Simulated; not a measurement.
The parent structure is Ir in the fcc (Cu type) structure (space group Fm-3m, No. 225; a = 3.872 Å; relaxed with 0.1 eV smearing). Axes: x, y, z lie along the cube axes.

Structures relaxed with PBE, scalar-relativistic without spin-orbit coupling.

Base:

Simulated powder pattern, Cu Kα, λ = 1.54184 Å (kinematic, ideal powder, no thermal factors, no anomalous dispersion; the 14 strongest lines at most, above 2 %, up to 2θ = 90°):

```tsv
2θ (°)	I/Imax (%)	hkl
40.35	100	(111)
46.94	49	(200)
68.56	33	(220)
82.66	40	(311)
87.23	12	(222)
```

After one change:

Simulated powder pattern, Cu Kα, λ = 1.54184 Å (kinematic, ideal powder, no thermal factors, no anomalous dispersion; the 14 strongest lines at most, above 2 %, up to 2θ = 90°):

```tsv
2θ (°)	I/Imax (%)
40.52	100
46.54	17
47.44	32
68.64	22
69.35	11
82.20	14
83.52	27
87.68	12
```

Question: Which of these changes matches the shifts?
A. biaxial strain +1.50 %, plane normal [001], relaxed out of plane
B. biaxial strain +2.00 %, plane normal [001], relaxed out of plane
C. biaxial strain −1.50 %, plane normal [001], relaxed out of plane
D. biaxial strain −1.00 %, plane normal [001], relaxed out of plane

Answer: D, biaxial strain −1.00 %, plane normal [001], relaxed out of plane. Its volume per atom is 14.33 Å³ against 14.51 Å³, and its space group is I4/mmm (No. 139).

Whether these cells are dynamically stable was not tested. All final runs are without spin polarisation.
